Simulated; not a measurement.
Starting geometry of a relaxation of a model of amorphous Ge19Se38Ti, as a machine-learned potential (CHGNet) left it. It is a model cell: composition and starting density were chosen by hand, and all elements were melted together.

```yaml
crystal:
  lattice:
    - [11.99891, 0.00000, 0.00000]
    - [0.00000, 11.99891, 0.00000]
    - [0.00000, 0.00000, 11.99891]
  atoms:
    - { symbol: Ge, position: [0.14563, 0.51409, 0.74594] }
    - { symbol: Ge, position: [0.64626, 0.87400, 0.73190] }
    - { symbol: Ge, position: [0.61122, 0.48733, 0.91913] }
    - { symbol: Ge, position: [0.43205, 0.82160, 0.13086] }
    - { symbol: Ge, position: [0.64493, 0.36952, 0.34331] }
    - { symbol: Ge, position: [0.32995, 0.48194, 0.50079] }
    - { symbol: Ge, position: [0.19970, 0.73609, 0.33572] }
    - { symbol: Ge, position: [0.92332, 0.80101, 0.88248] }
    - { symbol: Ge, position: [0.00282, 0.90971, 0.35640] }
    - { symbol: Ge, position: [0.41716, 0.94591, 0.83552] }
    - { symbol: Ge, position: [0.92620, 0.07958, 0.96286] }
    - { symbol: Ge, position: [0.43724, 0.91394, 0.54685] }
    - { symbol: Ge, position: [0.97501, 0.17918, 0.19668] }
    - { symbol: Ge, position: [0.04781, 0.04255, 0.69899] }
    - { symbol: Ge, position: [0.88318, 0.67955, 0.41880] }
    - { symbol: Ge, position: [0.57582, 0.14686, 0.70319] }
    - { symbol: Ge, position: [0.67634, 0.83359, 0.22934] }
    - { symbol: Ge, position: [0.72779, 0.49400, 0.61277] }
    - { symbol: Ge, position: [0.67301, 0.28010, 0.07948] }
    - { symbol: Se, position: [0.00348, 0.72519, 0.24915] }
    - { symbol: Se, position: [0.78568, 0.73575, 0.74371] }
    - { symbol: Se, position: [0.32223, 0.94088, 0.00706] }
    - { symbol: Se, position: [0.09155, 0.86786, 0.80241] }
    - { symbol: Se, position: [0.14324, 0.41151, 0.14917] }
    - { symbol: Se, position: [0.33026, 0.40750, 0.74763] }
    - { symbol: Se, position: [0.19942, 0.93550, 0.38210] }
    - { symbol: Se, position: [0.22968, 0.31274, 0.49612] }
    - { symbol: Se, position: [0.03802, 0.34143, 0.30209] }
    - { symbol: Se, position: [0.14630, 0.59871, 0.93427] }
    - { symbol: Se, position: [0.69290, 0.67945, 0.36554] }
    - { symbol: Se, position: [0.47122, 0.50462, 0.64645] }
    - { symbol: Se, position: [0.60726, 0.00493, 0.88478] }
    - { symbol: Se, position: [0.09487, 0.07622, 0.07701] }
    - { symbol: Se, position: [0.30197, 0.67468, 0.17709] }
    - { symbol: Se, position: [0.93473, 0.83829, 0.52989] }
    - { symbol: Se, position: [0.95663, 0.62347, 0.97510] }
    - { symbol: Se, position: [0.64359, 0.98758, 0.56278] }
    - { symbol: Se, position: [0.87643, 0.27278, 0.03403] }
    - { symbol: Se, position: [0.67493, 0.47712, 0.12225] }
    - { symbol: Se, position: [0.77798, 0.45418, 0.80639] }
    - { symbol: Se, position: [0.21317, 0.65120, 0.51774] }
    - { symbol: Se, position: [0.36666, 0.28104, 0.11175] }
    - { symbol: Se, position: [0.34033, 0.16031, 0.26024] }
    - { symbol: Se, position: [0.36837, 0.07517, 0.68173] }
    - { symbol: Se, position: [0.87426, 0.06375, 0.32391] }
    - { symbol: Se, position: [0.91272, 0.51140, 0.51710] }
    - { symbol: Se, position: [0.46093, 0.77562, 0.72745] }
    - { symbol: Se, position: [0.62102, 0.18766, 0.24657] }
    - { symbol: Se, position: [0.86342, 0.09275, 0.77231] }
    - { symbol: Se, position: [0.56016, 0.28235, 0.90960] }
    - { symbol: Se, position: [0.84090, 0.91117, 0.03145] }
    - { symbol: Se, position: [0.43802, 0.47940, 0.33050] }
    - { symbol: Se, position: [0.66706, 0.30819, 0.53967] }
    - { symbol: Se, position: [0.12871, 0.19738, 0.82166] }
    - { symbol: Se, position: [0.49370, 0.90447, 0.30552] }
    - { symbol: Se, position: [0.59600, 0.74347, 0.05397] }
    - { symbol: Se, position: [0.01915, 0.35130, 0.76885] }
    - { symbol: Ti, position: [0.27504, 0.34717, 0.29251] }
```

Level of theory: PBE-D3(BJ), scalar-relativistic without spin-orbit coupling, PAW (unnamed code default set, large-core Se) (plane waves to 420 eV). Sampling: one k-point at (1/4, 1/4, 1/4); Fermi-Dirac width 0.05 eV; no spin polarisation. The cell may change its volume and shape.

Bonds are counted up to Ge-Ge 2.85 Å, Ge-Se 2.88 Å, Ge-Ti 3.08 Å, Se-Se 2.76 Å, Se-Ti 3.08 Å, Ti-Ti 3.52 Å.

Q: What does the relaxation do?

A: The energy falls by 102 meV/atom in 53 steps, and the largest force component goes from 1.13 to 0.029 eV/Å. The run converged. The volume changes by -7.4 %, to 1600.4 Å³ (the energy change holds a step of up to some meV/atom where a fresh plane-wave basis is taken at the new cell). Stress components of up to 0.0 GPa stay. Mean coordination at one set of cut-offs (metal atoms count anions alone where O, N, F or Cl are present): Ge 3.63 to 3.58, Se 2.21 to 2.26, Ti 7.00 to 6.00.

Q: How do the atoms move (Å, apart from the cell's own change and a common shift)?

A: 
```tsv
atom	dx	dy	dz
Se30	-0.31	-0.42	1.83
Ge17	-1.06	-1.41	0.15
Se34	-1.36	1.10	-0.21
Se24	-0.39	1.36	0.97
Ge16	0.08	1.10	0.67
Se56	-1.13	-0.50	0.01
Se39	0.76	0.61	-0.69
Se20	-1.03	0.25	0.56
Ge2	0.97	0.64	-0.14
Se36	0.59	-0.85	-0.44
Ge7	0.90	0.45	0.16
Se22	0.44	0.86	-0.27
Ge11	0.55	-0.63	-0.37
Se27	0.68	-0.40	-0.39
Ge14	0.84	-0.11	-0.16
Se43	-0.73	-0.04	-0.39
Se42	-0.55	0.60	-0.04
Se29	0.55	-0.11	-0.58
Se40	-0.15	-0.68	-0.37
Se23	0.17	0.16	0.75
Ge4	-0.68	0.20	-0.32
Ge12	-0.17	-0.61	0.43
Ge3	0.18	0.53	-0.50
Ge18	0.25	-0.58	-0.39
Ge15	-0.20	0.06	0.68
Se47	-0.31	-0.30	0.56
Ge1	0.52	-0.31	-0.31
Se25	0.11	-0.67	-0.05
Se51	0.20	-0.64	-0.07
Se50	-0.38	0.38	0.39
Se57	0.18	-0.16	-0.61
Se53	-0.14	-0.37	-0.48
Ge8	0.17	-0.57	0.13
Se38	-0.28	-0.47	-0.27
Se41	-0.05	-0.43	0.41
Se52	-0.16	0.52	-0.07
Se37	-0.19	-0.47	-0.13
Se26	-0.10	0.47	0.20
Ge19	0.16	0.47	-0.08
Se49	0.28	-0.13	-0.39
Se55	-0.29	-0.15	-0.36
Ge5	0.06	0.45	-0.13
Ti58	-0.27	0.32	-0.19
Se35	0.13	0.18	0.39
Se46	0.32	-0.27	0.14
Se48	-0.01	0.42	-0.13
Se32	0.32	0.12	-0.24
Se33	0.17	0.16	0.30
Se44	-0.10	-0.29	-0.18
Ge9	-0.13	0.16	0.28
Se54	0.31	0.03	0.05
Ge13	-0.14	0.09	-0.22
Ge10	0.25	-0.02	-0.10
Ge6	0.26	-0.06	0.01
Se45	-0.15	0.14	-0.02
Se31	0.11	-0.08	0.14
Se21	0.04	-0.09	0.13
Se28	-0.08	-0.02	-0.02
```
